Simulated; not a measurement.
Thickness series in CeO2

Take CeO$_{2}$ in the fluorite structure (space group Fm-3m, No. 225; a = 5.464 Å) as the base. Axes: x, y, z lie along the cube axes.

Free-standing slabs (3 atom(s) a layer) normal to [111] with 15 Å of vacuum; in-plane cell held at bulk.

Levels (PAW, earlier PAW set): PBE (420 eV, without spin-orbit coupling); r2SCAN (500 eV, no spin-orbit coupling).

The base cell above is that of PBE; each level relaxes its own structures.

```
case      band gap, PBE  band gap, r2SCAN
--------  -------------  ----------------
1 layer         1.76 eV           2.06 eV
2 layers        1.78 eV           2.07 eV
3 layers        1.82 eV        (withheld)
4 layers        1.82 eV           2.12 eV
5 layers        1.83 eV        (withheld)
6 layers        1.83 eV        (withheld)
```

Q: What belongs in the blanks?

A: 
- 3 layers, band gap, r2SCAN: 2.12 eV
- 5 layers, band gap, r2SCAN: 2.12 eV
- 6 layers, band gap, r2SCAN: 2.12 eV

PBE lies below r2SCAN in every row, by about 0.3 eV. Near ties aside, they put the cases in the same order.

Whether these cells are dynamically stable was not tested. Seeded moments were not kept for the base. All final runs are without spin polarisation.
